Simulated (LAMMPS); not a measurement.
Impacts with the tilt varied (azimuth 22°, or 0° at normal incidence); first case: 40 independent impacts of a 300 eV Si atom on a fresh (001) slab of Si (diamond structure) at 300 K, 0° from the normal (azimuth 0°), each followed for 5.4 ps in a slab 42 Å deep.

Level of theory: classical MD, pair style tersoff/zbl, file SiC.tersoff.zbl (LAMMPS).

| tilt (°) | sputter yield | vacant sites below 4 Å | mean depth of stopped ions | reflected |
|---|---|---|---|---|
| 0 | 0.23 ± 0.08 atoms/ion | 5.6 ± 0.4 | 6.5 ± 0.5 Å | 1 of 40 |
| 7 | 0.30 ± 0.10 atoms/ion | 5.8 ± 0.3 | 5.4 ± 0.5 Å | 0 of 40 |
| 45 | 1.1 ± 0.2 atoms/ion | 3.9 ± 0.4 | 15 ± 2 Å | 3 of 40 |
| 65 | 1.4 ± 0.2 atoms/ion | 1.9 ± 0.3 | 5.5 ± 0.7 Å | 18 of 40 |

Caution: no electronic stopping, which lengthens ranges.

Caution: depths under zero lie above the old surface, the extra atoms can include the ion, and sites are counted after a short relaxation.

Caution: the (001) face starts bulk-cut, without dimer rows.

Caution (1 of the 4 rows): some ions came near the held bottom, so the tail is cut.

Uncertainties are statistical and leave out the potential's own error.
